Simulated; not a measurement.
```yaml
crystal:
  lattice:
    - [-3.07926, 5.32274, 0.00725]
    - [-3.07926, -5.32274, 0.00725]
    - [3.06492, 0.00000, 6.05146]
  atoms:
    - { symbol: Mo, position: [0.00122, 0.50982, 0.98573] }
    - { symbol: Mo, position: [0.24018, 0.74878, 0.51427] }
    - { symbol: Mo, position: [0.48206, 0.47247, 0.98195] }
    - { symbol: Mo, position: [0.74405, 0.71796, 0.50800] }
    - { symbol: Mo, position: [0.03204, 0.00595, 0.99200] }
    - { symbol: Mo, position: [0.27753, 0.26794, 0.51805] }
    - { symbol: Mo, position: [0.47499, 0.00255, 0.99344] }
    - { symbol: Mo, position: [0.74745, 0.27501, 0.50656] }
    - { symbol: P, position: [0.95784, 0.28509, 0.24337] }
    - { symbol: N, position: [0.20584, 0.54416, 0.75000] }
    - { symbol: N, position: [0.45531, 0.29469, 0.25000] }
    - { symbol: N, position: [0.71221, 0.54279, 0.75348] }
    - { symbol: P, position: [0.95213, 0.79787, 0.25000] }
    - { symbol: N, position: [0.20721, 0.03779, 0.74652] }
    - { symbol: P, position: [0.46491, 0.79216, 0.25663] }
    - { symbol: P, position: [0.71169, 0.03831, 0.75000] }
```

The mixing enthalpy is taken against the end members in the WC type type (which need not be the stable form of MoP and MoN), relaxed in the same cell and mesh.

These are PBE (plane waves to 420 eV, PAW) values and carry that method's errors. Scalar-relativistic, without spin–orbit coupling; the runs are not spin-polarised. Its k-point mesh 7×7×6, Fermi–Dirac width 0.05 eV.

Q: Give the composition and order of this alloy cell, and its volume, bond lengths and mixing enthalpy.

A: A 16-atom cell of Mo(P,N) started in the WC type structure, site fractions P 0.500, N 0.500, short-range order 0.00 in the first shell of the mixed sites (0 is random, a negative value favours unlike neighbours), space group C2 at the end.
- volume per atom: 12.41 Å³
- Mo–N bonds: 2.263 Å on average, from 2.172 to 2.346 (24)
- Mo–P bonds: 2.415 Å on average, from 2.370 to 2.448 (24)
- mixing enthalpy per site of the mixed sublattice: 362 meV
- departure of the mean lattice parameter from Vegard's line: +0.5 %
